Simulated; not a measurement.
We look at the energy change from cell B to cell A (6 Ga replaced by In, in a slab cell with eight atoms a plane). Reaction: cell B + 6 InAs (zinc blende) → cell A + 6 GaAs (zinc blende). A negative value means that the right-hand side lies lower.

Cell A: a slab of GaAs (zinc blende, F-43m) cut along (100), 70 atoms, rectangular cell of 8.13 × 16.25 Å (132.1 Å²), symmetry P1 within 0.02 Å, 12.1 Å thick under 16 Å of vacuum, in-plane vectors held at the crystal's; planes from bottom to top: H8 | Ga8H4 | As8 | Ga8 | As8 | Ga8 | As8 | In6 | As4, its two faces unlike (dipole correction applied); added, foreign or displaced atoms, above the top plane and below the bottom plane and within the planes: In6As4, each In of it bound to 2 As of the plane below; As2, a dimer with each As bound to 2 Ga at 2.49 Å; two times H bound to 2 Ga at 1.73 Å; eight times H bound to 1 Ga at 1.56 Å; H bound to 2 Ga at 1.72 Å; H bound to 2 Ga at 1.74 Å; spin state with PBE: run without spin, k-point mesh 5×3×1.
```
CELL_PARAMETERS angstrom
      8.12667     0.00000     0.00000
      0.00000    16.25334     0.00000
      0.00000     0.00000    27.86734
ATOMIC_POSITIONS crystal
  As 0.09647 0.99686 0.71620
  As 0.40478 0.99752 0.71787
  As 0.09768 0.25316 0.71673
  As 0.40603 0.25292 0.71760
  In 0.02627 0.12540 0.65591
  In 0.47967 0.12492 0.65720
  In 0.01775 0.34334 0.64336
  In 0.48923 0.34295 0.64462
  In 0.01861 0.90585 0.64292
  In 0.49009 0.90790 0.64501
  As 0.25520 0.12517 0.58842
  As 0.75183 0.12511 0.60144
  As 0.25550 0.38193 0.58515
  As 0.75185 0.37801 0.59446
  As 0.34446 0.62489 0.59777
  As 0.65737 0.62486 0.59977
  As 0.25810 0.86799 0.58514
  As 0.75132 0.87179 0.59448
  Ga 0.25351 0.99973 0.53880
  Ga 0.75387 0.00247 0.54556
  Ga 0.25521 0.25043 0.53854
  Ga 0.75200 0.24756 0.54530
  Ga 0.26904 0.51536 0.53946
  Ga 0.73879 0.51245 0.54359
  Ga 0.27303 0.73463 0.53927
  Ga 0.73509 0.73746 0.54334
  As 0.99751 0.99906 0.49084
  As 0.50961 0.00239 0.49045
  As 0.99751 0.24951 0.49175
  As 0.50955 0.24952 0.48897
  As 0.00053 0.50641 0.49440
  As 0.50834 0.49588 0.48614
  As 0.00096 0.74511 0.49613
  As 0.50867 0.75168 0.48417
  Ga 0.99942 0.12483 0.44032
  Ga 0.50677 0.12512 0.43749
  Ga 0.00009 0.37834 0.44367
  Ga 0.50711 0.37225 0.43546
  Ga 0.99922 0.62819 0.43957
  Ga 0.50849 0.62129 0.43622
  Ga 0.00078 0.86892 0.44268
  Ga 0.50777 0.88083 0.43731
  As 0.24845 0.12484 0.38882
  As 0.75819 0.12489 0.38613
  As 0.24451 0.37495 0.38941
  As 0.76352 0.37575 0.38687
  As 0.25090 0.62492 0.38798
  As 0.75724 0.62492 0.38478
  As 0.24966 0.87526 0.38968
  As 0.75918 0.87444 0.38715
  Ga 0.21693 0.99933 0.33923
  Ga 0.79512 0.99902 0.33727
  Ga 0.21645 0.25024 0.33923
  Ga 0.79559 0.25063 0.33723
  Ga 0.21832 0.49961 0.33852
  Ga 0.79532 0.49955 0.33592
  Ga 0.28787 0.75091 0.33922
  Ga 0.71503 0.75100 0.33668
  H  0.00658 0.00078 0.33091
  H  0.29591 0.99860 0.28820
  H  0.72242 0.99770 0.28547
  H  0.00660 0.24763 0.33016
  H  0.29703 0.25127 0.28841
  H  0.72167 0.25208 0.28557
  H  0.00753 0.50012 0.33011
  H  0.29779 0.49738 0.28756
  H  0.72402 0.49749 0.28398
  H  0.50111 0.75100 0.33494
  H  0.21908 0.75286 0.28694
  H  0.77618 0.75285 0.28365
```

Cell B: a slab of composition Ga30As28H12 built on GaAs (zinc blende, F-43m) (100), with 48 atoms on that crystal's sites, 70 atoms, rectangular cell of 8.13 × 16.25 Å (132.1 Å²), symmetry P1 within 0.02 Å, 11.6 Å thick under 16 Å of vacuum, in-plane vectors held at the crystal's; planes from bottom to top: H8 | Ga8H4 | As8 | Ga8 | As8 | Ga8 | As8 | Ga6 | As4, its two faces unlike (dipole correction applied); foreign atoms: two times H bound to 2 Ga at 1.72 Å; eight times H bound to 1 Ga at 1.56 Å; H bound to 2 Ga at 1.73 Å; H bound to 2 Ga at 1.74 Å; spin state with PBE: run without spin, k-point mesh 5×3×1.
```xyz
70
Lattice="8.1267 0.0000 0.0000 0.0000 16.2533 0.0000 0.0000 0.0000 27.4616" Properties=species:S:1:pos:R:3 pbc="T T T"
As     0.7762     0.0577    19.5100
As     3.3047     0.0669    19.5517
As     0.7824     4.0033    19.5251
As     3.3109     3.9961    19.5470
Ga     0.2472     2.0385    17.9783
Ga     3.8618     2.0292    18.0069
Ga     0.1740     5.4783    17.7009
Ga     3.9430     5.4681    17.7341
Ga     0.1783    14.8271    17.6878
Ga     3.9477    14.8562    17.7377
As     2.0700     2.0345    16.3106
As     6.1103     2.0347    16.7553
As     2.0760     6.1987    16.3320
As     6.1088     6.0879    16.6487
As     2.7979    10.1554    16.6689
As     5.3415    10.1541    16.7382
As     2.0914    14.1181    16.3266
As     6.1056    14.2286    16.6431
Ga     2.0592    16.2371    14.9586
Ga     6.1258     0.0531    15.1959
Ga     2.0745     4.0847    14.9567
Ga     6.1103     4.0164    15.1937
Ga     2.1866     8.3727    15.0431
Ga     6.0069     8.2942    15.1997
Ga     2.2193    11.9426    15.0380
Ga     5.9786    12.0187    15.1950
As     8.0929    16.2293    13.6556
As     4.1525     0.0305    13.6437
As     8.0936     4.0611    13.6865
As     4.1532     4.0637    13.6064
As     8.1240     8.2197    13.8072
As     4.1435     8.0493    13.5765
As     8.1284    12.1213    13.8539
As     4.1488    12.2289    13.5238
Ga     8.1161     2.0289    12.2593
Ga     4.1195     2.0343    12.1808
Ga     8.1135     6.1581    12.3621
Ga     4.1247     6.0636    12.1308
Ga     8.1113    10.2094    12.2885
Ga     4.1415    10.1009    12.2005
Ga     8.1221    14.1109    12.3294
Ga     4.1330    14.3028    12.1774
As     2.0175     2.0310    10.8292
As     6.1583     2.0315    10.7456
As     1.9820     6.0993    10.8607
As     6.2011     6.1172    10.7687
As     2.0403    10.1579    10.8623
As     6.1532    10.1585    10.7533
As     2.0259    14.2162    10.8632
As     6.1696    14.1997    10.7728
Ga     1.7649    -0.0168     9.4560
Ga     6.4619    -0.0211     9.3916
Ga     1.7614     4.0753     9.4532
Ga     6.4668     4.0804     9.3891
Ga     1.7786     8.1353     9.4626
Ga     6.4689     8.1380     9.3705
Ga     2.3326    12.1863     9.4731
Ga     5.8065    12.1865     9.3843
H      0.0559     0.0099     9.2271
H      2.4072    -0.0418     8.0344
H      5.8801    -0.0461     7.9443
H      0.0571     4.0382     9.2018
H      2.4184     4.1058     8.0384
H      5.8751     4.1088     7.9457
H      0.0681     8.1535     9.2290
H      2.4250     8.1188     8.0426
H      5.9082     8.1244     7.9151
H      4.0655    12.1813     9.3330
H      1.7535    12.1997     8.0245
H      6.3089    12.1973     7.9091
```

Reference: GaAs (zinc blende, F-43m), 16 atoms in the cell, the relaxed perfect crystal repeated, atoms not moved again, k-point mesh 5×3×13 on the run's own vectors.

Reference: InAs (zinc blende, F-43m), 2 atoms in the cell, k-point mesh 10×10×10 on the run's own vectors. Conventional cell: a = 6.1865 Å, b = 6.1865 Å, c = 6.1865 Å, α = 90.00°, β = 90.00°, γ = 90.00°.

Computed with an electronic-structure code (plane waves, PAW), the program's default PAW set, cutoff 420 eV, 500 eV for r2SCAN. The structures are at rest with PBE, within the held lattices; other levels are single points on them. Neutral cells; Fermi-Dirac smearing of at most 0.10 eV in the solids, energies taken to zero width. The lattices are those relaxed with PBE or held as stated, so at other levels the solids can be strained, which adds to the spread. Larger cells are relaxed from a start prepared with the learned potential CHGNet, on a coarser mesh till forces fall under 0.03 eV/Å, which some starts already meet. A dispersion term (D3(BJ), or D4 for r2SCAN) was computed beside these levels and is taken off wherever the name lacks it. The PAW files were made for PBE and serve at the other functionals too. Space groups of crystals are read within 0.01 Å. No zero-point or thermal terms. No structure search was made; lower ones may exist. The runs are scalar-relativistic, without spin-orbit coupling. Values are for these cell sizes.

Levels: PBE, PBE+D3(BJ), r2SCAN, r2SCAN+D4.

### Question
Is the change downhill or uphill at each level?

### Answer
too close to call: PBE (-0.05); downhill: PBE+D3(BJ) (-0.41), r2SCAN (-0.30), r2SCAN+D4 (-0.49) (values in eV; within 0.05 eV of zero counts as too close to call). The levels shown span 0.44 eV, from r2SCAN+D4 (-0.49) to PBE (-0.05).

The program is a first-principles code.
